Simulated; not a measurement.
Worked sum: formation energy of BeS (CsCl type, Pm-3m) from the elements

Subject: the formation energy of BeS (CsCl type, Pm-3m) from the elements. Reaction: S (Fddd) + Be (hcp) → BeS (CsCl type). The sign is products less reactants. The value is per atom of the solid.

BeS (CsCl type, Pm-3m), 2 atoms in the cell; this is a structure built by hand that this text hasn't matched to a measured one; metallic (partly filled levels) with PBE. Conventional cell: a = 2.8751 Å, b = 2.8751 Å, c = 2.8751 Å, α = 90.00°, β = 90.00°, γ = 90.00°.

The program with PAW potentials; structures come from PBE+D3(BJ) relaxations, nuclei static, no net charge. The program runs with its default PAW set. Other levels take these structures. The lattices are those relaxed with PBE+D3(BJ), so at other levels the solids can be strained, which adds to the spread. Larger cells are relaxed from a start prepared with the learned potential CHGNet, on a coarser mesh till forces fall under 0.03 eV/Å, which some starts already meet. The PAW files were made for PBE and serve at the other functionals too. Space groups of crystals are read within 0.01 Å.

Total energies of the cells in eV, at zero smearing width. They compare only within one column; the weights balance every element.

```
cell             atoms  weight    PBE+D3(BJ)           LDA
---------------  -----  ------  ------------  ------------
BeS (CsCl type)      2     +32    -994.61961    -957.10641
S (Fddd)            32      −1  -28872.18943  -27823.41661
Be (hcp)             2     −16    -186.26240    -176.46906
```

PBE+D3(BJ): 32 × (-994.61961) − (-28872.18943) − 16 × (-186.26240) = 24.560 eV; dividing by 64 atoms gives 0.38 eV/atom.

LDA: 32 × (-957.10641) − (-27823.41661) − 16 × (-176.46906) = 19.516 eV; dividing by 64 atoms gives 0.30 eV/atom.

What follows from the PBE+D3(BJ) value: A formula unit of BeS has 2 atoms, so it forms with 0.3838 × 2 = 0.768 eV, or 74.1 kJ/mol at 96.485 kJ/mol per eV.
